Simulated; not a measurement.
Response to strain in NaI

Base system: NaI in the rock salt structure (space group Fm-3m, No. 225; a = 6.528 Å). Axes: x, y, z lie along the cube axes.

Strains are applied to the cell and any free atomic positions relax; under biaxial strain the out-of-plane vector relaxes too.

The values are results of PBE (PAW, scalar-relativistic without spin-orbit coupling), not measurements.

Notes on the quantities. energy relative to the base: free energy F.

```tsv
biaxial strain, plane normal [111], relaxed out of plane (%)	energy relative to the base (meV/atom)
-2.5	3.8
-2.08	?
-1.67	1.7
-1.25	0.9
-0.83	0.4
-0.42	0.1
0	0.0
```

Q: Fit ΔE = Aε² + Bε³ (ε in %) to the rows shown and predict the withheld row.

A: Least squares on the printed values gives A = 0.581 and B = -0.011 meV/atom (largest residual 0.0 meV/atom); this predicts 2.6 meV/atom, and the run gives 2.6 meV/atom, in agreement.

Whether these cells are dynamically stable was not tested.
